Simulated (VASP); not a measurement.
# GaAs: band gap against strain

GaAs (zinc blende, F-43m, 22.716 Å³/atom and stress up to 0.18 GPa in the relaxed cell, cube axes along x, y and z) under a strain ε along a cube axis (axis z), the other axes held. r2SCAN in VASP (plane waves, PAW), 480 eV, 10×10×10 Γ-centred mesh, Gaussian smearing 0.05 eV; ions are relaxed, or left where forces stay under 0.02 eV/Å, within the symmetry of each cell. Gaps are the smallest on the run's k-mesh, which can miss an edge that lies off it, without spin-orbit coupling; in all rows the valence edge lies at Γ and the conduction edge at Γ.

Here s stands for strain and Eg for gap.

```csv
strain (%),gap (eV)
-3.00,?
-1.50,1.012
-1.00,0.992
-0.50,0.972
0.00,0.951
```

Q: Fit Eg against s with a straight line, and predict the withheld value at s = -3.00.

A: Means: s -0.75000, Eg 0.9818. About the means, the sum of products is -0.050750 and the sum of squares of s is 1.2500; the slope is their ratio. Least squares gives Eg = 0.9513 - 0.04060·s. Residuals (row less fit): -0.0002, 0.0001, 0.0004, -0.0003; standard error 0.0004 (degrees of freedom: 2). Over these rows the gap moves by -4.06 ± 0.03 eV per unit strain. At the withheld row, Eg = 0.9513 - 0.04060 × (-3.0) = 1.0731 eV. The calculation gives 1.074 eV, 0.0009 eV above the prediction (0.7 % of the range of Eg over all rows, the withheld one included). The row lies outside the fitted rows, so this is an extrapolation. The scatter of the fitted rows lies at the last printed digit.

Spin-orbit coupling is left out, which can shift this property for GaAs. Rows are the converged runs of the series near zero and its far end; series whose fitted rows scatter by over a few per cent of the range, as at a crossing or softening among them, aren't shown in this form, nor equations of state whose B0' disagrees with the runs' pressures. Most that stay on the fit to the last digits aren't either.
